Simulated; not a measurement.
Base system: Mg₂Sn (space group Fm-3m, No. 225; relaxed with 0.1 eV smearing).

Mg₂Sn is taken in the cubic space group Fm-3m (No. 225), Pearson symbol cF12. Conventional cell: a = b = c = 6.7467 Å, α = β = γ = 90.00°. Sn on 4a is coordinated by 8 Mg at 2.921 Å (cubic). Mg on 8c is surrounded by 4 Sn at 2.921 Å and 6 Mg at 3.373 Å. (Neighbours: up to the widest gap in distance over summed covalent radii, below 1.35, at either atom.)
(The calculation used a cell of 3 atoms; values per cell refer to that cell.)

Method: PBEsol, PAW, 420 eV (without spin-orbit coupling), earlier PAW set.

Base values:

* **Pressure**: 0.0 GPa
* **Band gap**: zero

One thing is altered: the cell is scaled by 0.9493 in all directions, atoms relaxed at fixed cell.

**Question.** Estimate the effect on the energy relative to the base, pressure and band gap.

**Answer.** The energy grows by 95 meV/atom; the pressure goes from zero to 9.4 GPa; the band gap stays zero.

The cells carry an imposed strain or load. No phonon test of stability was made.
